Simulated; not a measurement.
A structure of AlN-ML on SiC-ML (with C/Si of the lower layer towards Al/N of the upper; SiC-ML and AlN-ML a predicted or substrate-bound sheet, here free; layers strained to one cell) off equilibrium:

```
CELL_PARAMETERS angstrom
      3.09123     0.00000     0.00000
     -1.54562     2.67709     0.00000
      0.00000     0.00000    21.35000
ATOMIC_POSITIONS crystal
  Si 0.33333 0.66667 0.42155
  C  0.66667 0.33333 0.42155
  Al 0.66667 0.33333 0.57845
  N  0.00000 0.00000 0.57845
```

Computed with PBE (plane waves to 420 eV, PAW). Scalar-relativistic, without spin–orbit coupling. Its k-point mesh 12×12×1, Fermi–Dirac width 0.01 eV. A dipole correction is on.

**Question.** What forces act on the atoms (eV/Å, in the order given)?

**Answer.** 
```tsv
atom	Fx	Fy	Fz
Si1	0.000	0.000	0.072
C2	0.000	0.000	-0.068
Al3	0.000	0.000	-0.157
N4	0.000	0.000	0.154
```
